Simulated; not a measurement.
ZnTe under load (space group F-43m), PBEsol with spin-orbit coupling, rigid bands. Condition of this run: hydrostatic pressure 10 GPa (the target of the relaxation). Band gap 1.49 eV, N_c = 4.00e19 cm⁻³ and N_v = 1.12e19 cm⁻³ at 300 K, conductivity masses of 0.358 mₑ (electrons) and 0.364 mₑ (holes). Take k_BT = 0.02585 eV.

Question: What thermal injection velocity √(2k_BT/πm) limits a ballistic channel?

Answer: 8.99e6 cm/s for electrons and 8.92e6 cm/s for holes, a ratio of √(m_h/m_e) = 1.01, for dilute carriers.

Question: What built-in voltage has an abrupt junction with N_A = 1e17 and N_D = 1e17 cm⁻³, all dopants ionised?

Answer: V_bi = E_g/e − (k_BT/e) ln(N_c N_v/(N_A N_D)) = 1.49 − 0.02585 × 10.71 = 1.21 V, for the computed gap.

Question: Find the intrinsic carrier density and the intrinsic Fermi level.

Answer: n_i = √(N_c N_v) exp(−E_g/2k_BT) = 2.12e19 × exp(−28.82) = 6.5e6 cm⁻³. The level lies (k_BT/2) ln(N_v/N_c) = -16 meV from mid-gap (positive towards the conduction band). Each 0.1 eV added to the gap lowers n_i by a factor of 6.9.

Rigid bands with the computed gap; masses take one relaxation time for all states.
